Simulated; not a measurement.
Start from InP in the zinc blende structure (space group F-43m, No. 216; a = 5.878 Å). Axes: x, y, z lie along the cube axes.

The values are results of PBEsol (PAW, no spin-orbit coupling), not measurements.

It is then changed as follows: tensor shear ε_xy = +0.57 % (engineering shear γ = 0.0114), atoms relaxed at fixed cell.

Question: Predict the stress tensor and what it implies for the stiffness.

Answer: Stress of the strained cell less that of the base (GPa, compression positive):
```
   0.00   -0.48    0.00
  -0.48    0.00    0.00
   0.00    0.00    0.00
```

Then −Δσ/γ with γ = 2ε = 0.0114 gives relaxed-ion elastic constants: C66 ≈ 42 GPa.

No phonon test of stability was made.
